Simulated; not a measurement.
The starting structures come from a database of crystals and need not be the phases stable at ambient conditions.

 Where the default PAW files enter, the runs use the earlier of the program's two default sets.

Consider the following.

```
O2Si
1.0
    4.11412     0.00000     0.00000
    0.00000     4.52716     0.00000
    0.00000     0.00000     5.08125
Si O
4 8
Direct
  0.50000   0.75000   0.34769
  0.50000   0.25000   0.65231
  0.00000   0.25000   0.15231
  0.00000   0.75000   0.84769
  0.73090   0.57997   0.61758
  0.26910   0.42003   0.38242
  0.76910   0.07997   0.88242
  0.23090   0.92003   0.11758
  0.23090   0.42003   0.88242
  0.76910   0.57997   0.11758
  0.26910   0.92003   0.61758
  0.73090   0.07997   0.38242
```

Space group of this cell: Pbcn. The cell is taken as given; by r2SCAN its mean pressure is -9.8 GPa.

These are r2SCAN (plane waves, PAW) values and carry that method's errors.

The current runs along the normal of the first two printed vectors; no spin-orbit coupling. Scaled by the factor s: both lengths across the current (ions clamped). Meshes 8×8×6 and 8×8 across the current in all rows.

```
s     mean pressure (GPa)  band gap (eV)
----  -------------------  -------------
0.98                  3.9              ?
1.00                 -9.8           6.20
1.02                -21.0           5.54
```

Task: Take the slope of the band gap against ln s from the two given rows, extrapolate to s = 0.98, and say what the run there gives.

Result: Slope = (5.54 − 6.20) / ln 1.02 = -33.3 eV. The line gives 6.20 + (-33.3) × ln 0.98 = 6.87 eV. The run gives 6.89 eV, 0.02 eV over the line, 2 % of the predicted step.
